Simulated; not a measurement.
The reference is InAs in the zinc blende structure (space group F-43m, No. 216; a = 6.110 Å). Axes: x, y, z lie along the cube axes.

Structures relaxed with r2SCAN (plane waves to 500 eV, PAW, no spin-orbit coupling).

Base:

Simulated powder pattern, Cu Kα1, λ = 1.54056 Å (kinematic, ideal powder, no thermal factors, no anomalous dispersion; the 8 strongest lines at most, above 2 %, up to 2θ = 90°):

```
2θ (°)  I/Imax (%)    hkl
------  ----------  -----
25.23          100  (111)
29.21          4.1  (200)
41.78           74  (220)
49.44           47  (311)
60.57           12  (400)
66.67           19  (331)
76.29           24  (422)
81.86           14  (333)
```

One thing is altered: biaxial strain +1.50 %, plane normal [001], relaxed out of plane (Cartesian); in-plane vectors clamped, the third vector and the atoms free.

### Question
Where do the lines fall after the change?

### Answer

Simulated powder pattern, Cu Kα1, λ = 1.54056 Å (kinematic, ideal powder, no thermal factors, no anomalous dispersion; the 8 strongest lines at most, above 2 %, up to 2θ = 90°):

| 2θ (°) | d (Å) | I/Imax (%) | hkl |
|---|---|---|---|
| 25.12 | 3.542 | 100 | (111) |
| 41.14 | 2.192 | 26 | (202) |
| 41.83 | 2.158 | 49 | (220) |
| 48.81 | 1.864 | 32 | (311) |
| 50.03 | 1.822 | 15 | (131) |
| 59.58 | 1.550 | 8.4 | (400) |
| 66.70 | 1.401 | 12 | (331) |
| 75.44 | 1.259 | 16 | (422) |

The indices after the change refer to the base's conventional cell with the y and z axes swapped, so the second index belongs to the plane normal; one index is shown for lines that coincide. The space group is now I-4m2 (No. 119).

Whether these cells are dynamically stable was not tested.

The program is a first-principles code.
